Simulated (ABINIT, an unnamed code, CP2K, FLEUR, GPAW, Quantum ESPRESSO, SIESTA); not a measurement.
SrAlGeH (P3m1, 4 atoms in the cell) computed with different codes at matched settings

Self-consistent single point, at a second geometry (lattice scaled by 0.98). First geometry:

```yaml
crystal:
  lattice:
    - [4.26579, 0.00000, 0.00000]
    - [-2.13289, 3.69428, 0.00000]
    - [0.00000, 0.00000, 4.96727]
  atoms:
    - { symbol: Sr, position: [0.33333, 0.66667, 0.00460] }
    - { symbol: Al, position: [0.00000, 0.00000, 0.45805] }
    - { symbol: Ge, position: [0.66667, 0.33333, 0.56130] }
    - { symbol: H, position: [0.00000, 0.00000, 0.10525] }
```

Shared settings, as the unnamed code writes them: kpoints.mp_grid.grid = 5 5 4; scf.occupations.method = fermi_dirac; scf.occupations.width = 0.01 eV. Potentials and cutoffs stand in the table.

```json
[
 {"code": "SIESTA", "model": "GGA PBEsol, numerical atomic orbitals DZP, PseudoDojo PBEsol standard norm-conserving potentials (rewritten from UPF to PSML)", "ΔF from the first geometry (meV/atom)": "26.1", "pressure (GPa)": "5.92", "largest force (eV/Å)": "0.222", "gap on the mesh (eV)": "1.005", "cutoff": "grid 400 Ry"},
 {"code": "CP2K", "model": "PBEsol, GPW, DZVP-MOLOPT-SR-GTH basis, GTH-PBE potentials (GTH_POTENTIALS)", "ΔF from the first geometry (meV/atom)": "7.4", "pressure (GPa)": "3.02", "largest force (eV/Å)": "0.083", "gap on the mesh (eV)": "0.626", "cutoff": "grid 500 Ry"},
 {"code": "unnamed code", "model": "PBEsol, PAW files made with PBE", "ΔF from the first geometry (meV/atom)": "-1.8", "pressure (GPa)": "1.59", "largest force (eV/Å)": "0.210", "gap on the mesh (eV)": "0.738", "cutoff": "default"},
 {"code": "FLEUR", "model": "PBEsol, all-electron FLAPW (FLEUR), scalar-relativistic valence", "ΔF from the first geometry (meV/atom)": "-0.7", "pressure (GPa)": "–", "largest force (eV/Å)": "0.217", "gap on the mesh (eV)": "0.759", "cutoff": "Kmax 4.7 1/bohr"},
 {"code": "GPAW", "model": "PBEsol, GPAW PAW datasets PBEsol (made by gpaw-setup)", "ΔF from the first geometry (meV/atom)": "1.6", "pressure (GPa)": "2.16", "largest force (eV/Å)": "0.204", "gap on the mesh (eV)": "0.731", "cutoff": "800 eV"},
 {"code": "ABINIT", "model": "PBEsol, PAW (JTH v2.0 PBE PAW, files made for PBE)", "ΔF from the first geometry (meV/atom)": "-1.4", "pressure (GPa)": "1.68", "largest force (eV/Å)": "0.224", "gap on the mesh (eV)": "0.743", "cutoff": "60 Ry"},
 {"code": "Quantum ESPRESSO", "model": "PBEsol, PseudoDojo standard norm-conserving (PBESOL) pseudopotentials", "ΔF from the first geometry (meV/atom)": "-1.8", "pressure (GPa)": "1.61", "largest force (eV/Å)": "0.213", "gap on the mesh (eV)": "0.730", "cutoff": "80 Ry"}
]
```

Size of the force on each atom (eV/Å): Sizes of forces hide their directions.

```
code                Sr1    Al2    Ge3     H4
----------------  -----  -----  -----  -----
SIESTA            0.151  0.199  0.222  0.129
CP2K              0.023  0.002  0.062  0.083
unnamed           0.038  0.210  0.025  0.197
FLEUR             0.040  0.217  0.041  0.201
GPAW              0.038  0.202  0.041  0.204
ABINIT            0.040  0.224  0.032  0.216
Quantum ESPRESSO  0.041  0.213  0.028  0.200
```

A dash marks a value that a program does not give, or that is left out as unsure.

Gaps are read on the mesh.

The spread over the programs that give each value: ΔF from the first geometry within 27.9 meV/atom; pressure within 4.33 GPa; largest force within 0.141 eV/Å; gap on the mesh within 0.379 eV.

SIESTA and CP2K use small atom-centred bases, whose incompleteness enters pressures, forces and empty levels differently from a plane-wave cutoff. FLEUR treats all electrons, but the usual bases taken here (sphere radii, linearisation, local orbitals, empty states) were not tested for convergence, so the values are no reference for the others. The unnamed code's pressure is given at a fixed set of plane waves, as the other plane-wave codes print theirs; with its correction for the finite basis it is 1.63 GPa. In the pressure, SIESTA (by 4.28) and CP2K (by 1.37) lie more than 1 GPa from the median of the plane-wave programs. In the gap, SIESTA (by 0.271) lies more than 0.12 eV from the median of the plane-wave programs. In the force vectors, SIESTA (by 0.252) and CP2K (by 0.214) lie more than 0.08 eV/Å from the median of the plane-wave programs.

The starting cell comes from a database of computed structures (which also holds hypothetical and non-ambient phases and stackings), without a prior relaxation at this level. For this run, on top of that: lattice scaled by 0.98.

Keys are those of the unnamed code.
